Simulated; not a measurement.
Levels about the gap of amorphous Ge$_{12}$Se$_{48}$ (60 atoms in a cell of 1649 Å³, 4.69 g/cm³; zone centre alone, so wide bands show as single levels with stretches between that a denser mesh fills), at the geometry that PBE-D3(BJ) relaxed, where it gives 0.0 GPa on a denser mesh. The participation number counts the atoms over which a state spreads; weights are charges in smoothed Voronoi cells. The levels come from a single point, so bond lengths are those of that geometry. Method of the levels: PBE-D3(BJ), scalar-relativistic without spin-orbit coupling, PAW (unnamed code default set, large-core Se). Sampling: the zone centre alone; Fermi-Dirac width 0.05 eV; no spin polarisation. At PBE the lowest empty level is more localised than the empty levels above it (a band-tail or defect state). The gap between filled and empty levels is well above the smearing width, but it is a value of this cell at the zone centre alone.

A CHGNet melt-quench gave the starting glass, which DFT then relaxed. The hot cell started wider than the set density and was brought back towards it in steps. It is the lowest in DFT energy of 4 quenches. It is a model cell: composition and starting density were chosen by hand, and all elements were melted together. The geometry includes D3(BJ) dispersion. Its density started from a set value of 4.37 and ended at 4.69 g/cm³. Cooling (nominally 60 K/ps over its main leg) ran many orders faster than in experiment, which tends to leave more defects and strain. A cell of this size samples the disorder only roughly. The volume was free in the relaxation, at fixed shape.

```
E - E(highest filled), eV  filling  participation number        largest on  weight Se  weight Ge
-------------------------  -------  --------------------  ----------------  ---------  ---------
-0.40                       filled                  27.8  Se, 2 neighbours       0.92       0.08
-0.37                       filled                  32.9  Se, 2 neighbours       0.93       0.07
-0.35                       filled                  24.4  Se, 2 neighbours       0.93       0.07
-0.20                       filled                  15.1  Se, 1 neighbours       0.94       0.06
-0.16                       filled                  22.9  Se, 2 neighbours       0.91       0.09
-0.08                       filled                  13.3  Se, 2 neighbours       0.92       0.08
0.00                        filled                  15.2  Se, 2 neighbours       0.92       0.08
0.55                         empty                  11.2  Se, 1 neighbours       0.92       0.08
0.78                         empty                  19.9  Se, 2 neighbours       0.85       0.15
0.95                         empty                  19.5  Se, 2 neighbours       0.88       0.12
1.10                         empty                  32.9  Se, 2 neighbours       0.87       0.13
1.20                         empty                  29.0  Se, 2 neighbours       0.87       0.13
1.22                         empty                  26.6  Ge, 4 neighbours       0.82       0.18
1.28                         empty                  24.2  Se, 2 neighbours       0.87       0.13
```

Most localised among these is the empty level at +0.55 eV, on a Se atom, which has 1 neighbours (Se 2.29 Å).
